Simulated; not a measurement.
System: SiF4 (I-43m, No. 217). Method: r²SCAN (plane waves, PAW).

Run with plane-wave cutoff 560 eV, 10×10×10 k mesh, Fermi–Dirac smearing 0.01 eV, scalar-relativistic PAW data made under PBE.

The cell is scaled about its equilibrium volume, and the atoms are relaxed at each fixed volume:

```
V (Å³/atom)  P (GPa)  direct gap at Γ (eV)  smallest gap on the k mesh (eV)
-----------  -------  --------------------  -------------------------------
14.845          0.37                 9.619                            8.895
15.154          0.19                 9.575                            8.896
15.463          0.00                 9.533                            8.896
15.772         -0.15                 9.497                            8.898
16.082         -0.26                 9.464                            8.901
```

The fundamental gap (8.90 eV at the equilibrium volume, with added k points) lies elsewhere than Γ–Γ.

Note: the relaxation could not lower the start's symmetry, so the cell can be a saddle point above a distorted one.

The program is a code for electronic structure.
